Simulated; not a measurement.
Start from IrO2 in the rutile structure (space group P4_2/mnm, No. 136; a = 4.529 Å, c = 3.180 Å). Axes: x, y, z lie along a, b, c of the conventional cell.

(Cell as relaxed with PBE.)

Levels (PAW, earlier PAW set): PBE (420 eV, no SOC); r2SCAN (500 eV, no spin-orbit coupling).

Each level relaxes its own structure.

```tsv
base	PBE	r2SCAN
volume per atom	10.87 Å³	10.61 Å³
lattice parameter a	4.529 Å	4.488 Å
band gap	zero	zero
```

One thing is altered: uniaxial strain ε_zz = +0.79 %, all other strain components held at zero; the atoms relax in the strained cell.

```csv
quantity,PBE,r2SCAN
energy relative to the base (free energy F),+1.3 meV/atom,+1.4 meV/atom
"pressure (mean of the normal stresses, compression positive)",-2.5 GPa,-2.8 GPa
shortest interatomic distance,1.980 Å,1.962 Å
band gap,zero,zero
```

PBE's pressure lies 0.3 GPa above r2SCAN's; PBE's shortest interatomic distance lies 0.0172 Å above r2SCAN's (0.9 %); the two agree on the band gap. Neither level is exact; r2SCAN is the comparison here, not a measurement.

Without a gap, meshes like the base's 10×10×15 leave anisotropic stresses uncertain by several tenths of a GPa, and small strain energies with them. No phonon test of stability was made. No Hubbard U is applied, and correlation can decide whether such a compound is a metal. All final runs are without spin polarisation.
